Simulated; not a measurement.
Here is the system:

```
CELL_PARAMETERS angstrom
      3.20034     0.00000     0.00000
     -1.60017     2.83973     0.00000
      0.00000     0.00000    12.78623
ATOMIC_POSITIONS crystal
  W  0.66666 0.33332 0.75000
  W  0.33334 0.66668 0.25000
  Se 0.66498 0.32996 0.38282
  Se 0.33502 0.67004 0.88282
  Se 0.33502 0.67004 0.61718
  Se 0.66498 0.32996 0.11718
```

No spin polarisation.

Calculations: PBE-D3(BJ), no spin-orbit coupling. Settings: 12×12×3 k-points, 0.05 eV Fermi–Dirac smearing.

**Question.** Predict the smallest direct gap, electron mass and valence-band top at Γ.

**Answer.** The smallest direct gap is 1.72 eV and the electron mass comes out as 0.42 mₑ along x, 0.49 mₑ along y, 0.39 mₑ along z (off the special points). The valence-band top at Γ (three highest levels, from the VBM) is 0.00, -0.97, -1.16 eV.

Spin-orbit coupling, missing from the scalar runs, can matter with W. The cells carry an imposed strain or load. Masses are band curvatures over ±0.01 Å⁻¹ around the edge. No phonon test of stability was made. The cell was made from WSe$_{2}$ (space group P6_3/mmc, No. 194; layered, stacked along the Cartesian z axis) by this change: uniaxial strain ε_xx = −2.40 %.
